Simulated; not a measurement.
Substrate model: Si(100) 2x1 dimer surface, one row of 4 dimers, 5 layers, bottom layer H-capped and fixed, every top atom capped by H; cell 7.7 x 15.3 Å; two neighbouring H replaced by OH; about 5 Å thick over the host's atoms, 24 atoms held; the lower dihydride is canted and the layers over it are shifted sideways by a few tenths of an Å, alike in all states. The numbers are results of PBE-D3(BJ) (plane waves to 420 eV, PAW), not measurements. Sampling: 2x1x1 k points. The slab states were run without spin polarisation. No Hubbard U. Results hold for this slab, coverage and mesh. Energies are static: no zero-point or thermal part. Each state was relaxed from one prepared geometry.

One TiF4 a cell is brought to Si(100)-2x1:H with two OH. Relaxed result near the molecule:

```
atom    x (Å)   y (Å)   z (Å)
------  -----  ------  ------
Si(32)  9.355   8.310   7.563
Si(34)  4.066   8.307   7.457
H(61)   4.630  12.113   9.014
O(62)   4.261   8.296   9.183
H(63)   3.325   8.289   9.561
O(64)   9.353   8.239   9.252
H(65)   8.678   8.683   9.813
Ti(a0)  5.927   8.748  10.342
F(a1)   4.972  10.031  11.107
F(a2)   6.620   8.841   8.650
F(a3)   5.806   7.178  11.146
F(a4)   7.561   9.246  10.986
```

What is the adsorption energy against the free TiF4 and the slab before, and how much of it is dispersion?

-0.85 eV (negative: bound); the D3 term gives -0.44 eV of it. Bonds to the surface: O(62)-Ti(a0) 2.08 Å.

Here TiF4 is the monomer.
